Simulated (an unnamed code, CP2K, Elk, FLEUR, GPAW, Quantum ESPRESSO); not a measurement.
# One structure in several programs: CdAg (R-3m, 2 atoms in the cell)

Self-consistent single point, at a second geometry (lattice scaled by 0.98). First geometry:

```xyz
2
Lattice="1.4751 0.8516 4.6705 -1.4751 0.8516 4.6705 0.0000 -1.7032 4.6705" Properties=species:S:1:pos:R:3 pbc="T T T"
Cd     0.0000     0.0000     7.0058
Ag     0.0000     0.0000     0.0000
```

Shared settings, as the unnamed code writes them: kpoints.mp_grid.grid = 10 10 10; scf.occupations.method = fermi_dirac; scf.occupations.width = 0.05 eV. Potentials and cutoffs stand in the table.

```csv
code,model,ΔF from the first geometry (meV/atom),pressure (GPa),cutoff
Elk,"LDA (PW92), all-electron FP-LAPW, Elk's shipped species files, APW+lo basis with extra local orbitals",10.2,–,rgkmax 8
Quantum ESPRESSO,"LDA (PZ), GBRV 1.5 ultrasoft (LDA) pseudopotentials",18.9,5.67,40 Ry
CP2K,"LDA (Pade form), GPW, DZVP-MOLOPT-SR-GTH basis, GTH-PADE potentials (GTH_POTENTIALS)",33.3,9.46,grid 500 Ry
unnamed code,"LDA (PW92), PAW files made with PBE",15.5,6.32,default
GPAW,"LDA (Perdew-Wang 92), GPAW PAW datasets LDA (gpaw-data 1.0.1)",13.2,5.85,550 eV
FLEUR,"LDA (Perdew-Zunger), all-electron FLAPW (FLEUR), scalar-relativistic valence",16.3,–,Kmax 4 1/bohr
```

For Quantum ESPRESSO (by 1.2 GPa) the energy change implies a higher mean pressure, against the two pressures, than for the other programs: a sign of finite-basis (Pulay) stress.

A dash marks a value that a program does not give, or that is left out as unsure.

The spread over the programs that give each value: ΔF from the first geometry within 23.1 meV/atom; pressure within 3.79 GPa.

CP2K uses small atom-centred bases, whose incompleteness enters pressures, forces and empty levels differently from a plane-wave cutoff. Elk and FLEUR treat all electrons, but the usual bases taken here (sphere radii, linearisation, local orbitals, empty states) were not tested for convergence, so the values are no reference for the others. The unnamed code's pressure is given at a fixed set of plane waves, as the other plane-wave codes print theirs; with its correction for the finite basis it is 6.36 GPa. The same LDA comes in different parametrisations, which differ slightly. In the pressure, CP2K (by 3.61) lies more than 1 GPa from the median of the plane-wave programs.

The starting cell comes from a database of computed structures (which also holds hypothetical and non-ambient phases and stackings), without a prior relaxation at this level. Its lattice was rescaled by a random factor within 2.5 % of one. For this run, on top of that: lattice scaled by 0.98.

Left out of this page: ABINIT (failed or unconverged).

Keys are those of the unnamed code.
